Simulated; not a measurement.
A working input for the (111) slab of Cr (cut from a parent of space group no. 229; 14 atoms in the cell) (DFT, PBEsol, plane waves, PAW files made with PBE):

Input:
```yaml
# Cr
crystal:
  lattice:
    - [4.13932400, 0.00000000, 0.00000000]
    - [2.06966200, 3.58475900, 0.00000000]
    - [0.00000000, 0.00000000, 26.80800000]
  atoms:
    - { symbol: Cr, position: [0.84803900, 0.84803900, 0.32943200], spin: 3.0 }
    - { symbol: Cr, position: [0.51470600, 0.51470600, 0.29841800], spin: 3.0 }
    - { symbol: Cr, position: [0.51470600, 0.51470600, 0.39145800], spin: 3.0 }
    - { symbol: Cr, position: [0.18137300, 0.18137300, 0.36044500], spin: 3.0 }
    - { symbol: Cr, position: [0.18137300, 0.18137300, 0.45348400], spin: 3.0 }
    - { symbol: Cr, position: [0.84803900, 0.84803900, 0.42247100], spin: 3.0 }
    - { symbol: Cr, position: [0.84803900, 0.84803900, 0.51550700], spin: 3.0 }
    - { symbol: Cr, position: [0.51470600, 0.51470600, 0.48449300], spin: 3.0 }
    - { symbol: Cr, position: [0.51470600, 0.51470600, 0.57753300], spin: 3.0 }
    - { symbol: Cr, position: [0.18137300, 0.18137300, 0.54652000], spin: 3.0 }
    - { symbol: Cr, position: [0.18137300, 0.18137300, 0.63955900], spin: 3.0 }
    - { symbol: Cr, position: [0.84803900, 0.84803900, 0.60854600], spin: 3.0 }
    - { symbol: Cr, position: [0.84803900, 0.84803900, 0.70158200], spin: 3.0 }
    - { symbol: Cr, position: [0.51470600, 0.51470600, 0.67056800], spin: 3.0 }
kpoints:
  mp_grid: { grid: [8, 8, 1] }
hamiltonian:
  xc: pbesol
  pseudopotentials: { paw: { folder: ./paw }, kind: paw }
magnetization:
  spin_polarized: true
scf:
  occupations: { method: fermi_dirac, width: 0.1 eV }
output:
  forces: true
  eigenvalues: true
  stress: true
```

The run converged, with 54 iterations in all over 2 SCF loops: free energy E − TS (on the zero of these files) -46880.8688 eV; Fermi level (on the code's own zero) 5.58 eV; pressure averaged over the cell with its vacuum -7.49 GPa; largest force (vector length) 0.981 eV/Å; size of the cell's spin moment 0.00 μB, since the run left the parallel start for an antiferromagnetic state (2.58 μB in size on an outermost atom, opposed to the next layer). Each of these slips is then made, one at a time:

(1)
```diff
-  occupations: { method: fermi_dirac, width: 0.1 eV }
```

(2)
```diff
-  occupations: { method: fermi_dirac, width: 0.1 eV }
+  occupations: { method: fermi_dirac, width: 1.0 eV }
```

### Question
How does each altered input end?

### Answer

(1) No occupation method given. The program stopped before any SCF iteration.
```
Error: YAML parse error: `scf.occupations.method` is required: fixed only where the cell keeps a band gap throughout the run, explicit beside scf.occupations.values (under evaluate: without them), else a smearing such as fermi_dirac (scf.occupations.width is optional; its entry in the input reference gives the default)
```

(2) A smearing width that is far too large. The run converged in 15 iterations without an error; against the sound input the free energy falls by 2.41 eV/atom and the largest force goes from 0.981 to 0.812 eV/Å. The site moments vanish as well, so the two runs compare a non-magnetic slab with an antiferromagnetic one.

The starting cell was generated: these elements placed on a structure prototype, without a prior relaxation; it need not be a known phase or ordering of this composition. The slab is cut from that crystal, and its faces are unrelaxed. Its lattice was rescaled in the plane by a random factor within 2.5 % of one. The magnetic order is the one reached from the typed start; others were not searched systematically. The program warned that, by what it read of turns of the moments, another magnetic order lies lower.

Left out of this page: 3 runs of the series with a known weakness of the program; 1 run of the series stopped by limits of time or memory.
